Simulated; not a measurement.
**PbI2: pressure 2.1 GPa**

Base system: PbI2 in the CdI2 type structure (space group P-3m1, No. 164; a = 4.560 Å, c = 7.054 Å).

Modification: cell and atoms relaxed at a pressure of 2.1 GPa.

Method: r2SCAN+rVV10, no spin-orbit coupling. Settings: 8×8×5 k-points, 0.05 eV Fermi–Dirac smearing.

| quantity | base | changed | shift |
|---|---|---|---|
| volume per atom | 42.34 Å³ | 38.29 Å³ | -4.05 Å³ |
| density | 6.03 g/cm³ | 6.67 g/cm³ | +0.64 g/cm³ |
| lattice parameter a | 4.560 Å | 4.414 Å | -0.146 Å |
| c/a ratio | 1.547 | 1.542 | -0.005 |
| shortest interatomic distance | 3.236 Å | 3.187 Å | -0.0484 Å |
| enthalpy H = E + PV relative to the base's energy | – | +0.52 eV/atom | – |
| band gap | 2.58 eV | 2.39 eV | -0.19 eV |
| gap character | direct at A | direct at A | – |
| width of the top valence band | 0.92 eV | 1.44 eV | +0.52 eV |
| electron mass | 1.3 mₑ along k, 0.24 mₑ across (at A) | 0.90 mₑ along k, 0.22 mₑ across (at A) | – |
| hole mass | 0.61 mₑ along k, 1.0 mₑ across (at A) | 0.43 mₑ along k, 0.41 mₑ across (at A) | – |

Cost of the whole job for the changed cell (relaxation, final SCF and bands): very roughly 2.6 core-minutes.

Spin-orbit coupling, missing from the scalar runs, can matter with I and Pb. Load acts through the strain it causes; cell and atoms are relaxed under it. Masses are band curvatures over ±0.01 Å⁻¹ around the edge. Along k means along the line from Γ to the band edge. Whether these cells are dynamically stable was not tested.
